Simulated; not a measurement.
Functionals compared on the (111) surface of NiAl in its 1x1 cell (cut with top plane Al, bottom plane Al), outermost plane spacing 0.83 Å in the ideal cut (one of several cuts of this face), with 1 Al a cell over the bulk's ratio, in the program (plane waves, PAW). The structure was relaxed with PBE; the other rows are single points on it. Cutoff 420 eV (500 eV for r2SCAN).

Slab: 13 atoms, Al7Ni6, 10.0 Å thick at the start (thin: gaps and levels are the slab's own); k 11x11x1, smearing 0.1 eV, dipole-corrected; all atoms relaxed; held to the start's symmetry, so lower structures may exist; no spin (magnetic order not tried), no spin-orbit, no U. These notes are the PBE run's.

```
functional  work function of the top face (eV)          rough cost of the single point
----------  ----------------------------------  --------------------------------------
PBE                                       4.24                                       –
LDA                                       4.42  about 50 core-seconds (a rough figure)
PBEsol                                    4.29  about 60 core-seconds (a rough figure)
RPBE                                      4.16  about 60 core-seconds (a rough figure)
r2SCAN                                    4.29           very roughly 2.2 core-minutes
```

The program is a code for electronic structure.
